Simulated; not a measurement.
# MgB2: response to strain

The reference is MgB2 (space group P6/mmm, No. 191; a = 3.064 Å, c = 3.498 Å; relaxed with 0.1 eV smearing). Axes: x lies along a and z along c of the hexagonal cell.

Strains are applied to the cell and any free atomic positions relax.

Calculations: PBEsol/PAW, no SOC.

Notes on the quantities. energy relative to the base: free energy F.

```csv
uniaxial strain ε_xx (%),energy relative to the base (meV/atom)
0,0.0
0.5,0.3
1,1.3
1.5,2.8
2,?
2.5,7.8
3,11.2
```

Task: Fit ΔE = Aε² + Bε³ (ε in %) to the rows shown and predict the withheld row.

Result: Least squares on the printed values gives A = 1.27 and B = -0.0069 meV/atom (largest residual 0.0 meV/atom); this predicts 5.0 meV/atom, and the run gives 5.0 meV/atom, in agreement.

Stability against distortions was not tested. All final runs are without spin polarisation.
